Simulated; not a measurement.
This concerns the formation energy of CoC (P2₁3) from the elements. Reaction: C (graphite) + Co (hcp) → CoC (P2₁3). A negative value means that the right-hand side lies lower. The value is per atom of the solid.

CoC (P2₁3), 8 atoms in the cell; this is a structure built by hand that this text hasn't matched to a measured one; spin state with PBE: no moments, k-point mesh 10×10×10 on the run's own vectors.
```yaml
crystal:
  lattice:
    - [4.06143, 0.00000, 0.00000]
    - [0.00000, 4.06143, 0.00000]
    - [0.00000, 0.00000, 4.06143]
  atoms:
    - { symbol: Co, position: [0.07361, 0.07361, 0.07361] }
    - { symbol: Co, position: [0.57361, 0.42639, 0.92639] }
    - { symbol: Co, position: [0.92639, 0.57361, 0.42639] }
    - { symbol: Co, position: [0.42639, 0.92639, 0.57361] }
    - { symbol: C, position: [0.80978, 0.80978, 0.80978] }
    - { symbol: C, position: [0.30978, 0.69022, 0.19022] }
    - { symbol: C, position: [0.19022, 0.30978, 0.69022] }
    - { symbol: C, position: [0.69022, 0.19022, 0.30978] }
```

C (graphite, P6₃/mmc), 4 atoms in the cell, k-point mesh 18×18×6 on the run's own vectors. Conventional cell: a = b = 2.465 Å, c = 6.741 Å, α = β = 90.00°, γ = 120.00°.

Co (hcp, P6₃/mmc), 2 atoms in the cell; spin state with PBE: parallel moments, net moment 3.2 μB a cell, k-point mesh 30×30×16 on the run's own vectors. Conventional cell: a = 2.4691 Å, b = 2.4691 Å, c = 3.9955 Å, α = 90.00°, β = 90.00°, γ = 120.00°.

Computed with an electronic-structure code (plane waves, PAW), its PAW set soft_1, cutoff 420 eV, 500 eV for r2SCAN. The structures are at rest with PBE+D3(BJ); other levels are single points on them. Neutral cells; Fermi-Dirac smearing of at most 0.10 eV in the solids, energies taken to zero width. The lattices are those relaxed with PBE+D3(BJ), so at other levels the solids can be strained, which adds to the spread. A dispersion term (D3(BJ), or D4 for r2SCAN) was computed beside these levels and is taken off wherever the name lacks it. Space groups of crystals are read within 0.01 Å. No zero-point or thermal terms. No structure search was made; lower ones may exist. Spin states are those reached from the starting moments, not proven ground states. The state moves with the level: Co (hcp) has a net moment of 3.5 μB with r2SCAN and 3.2 μB with PBE.

Question: What value does r2SCAN give?

Answer: 0.74 eV/atom, for C (graphite) + Co (hcp) → CoC (P2₁3).

Question: What do the other levels give, and how wide is the spread?

Answer: 
```csv
Level,value (eV/atom),less r2SCAN
PBE,0.65,-0.09
PBE+D3(BJ),0.64,-0.10
```

The levels shown span 0.10 eV/atom, from PBE+D3(BJ) (0.64) to r2SCAN (0.74).

The program is an electronic-structure code.
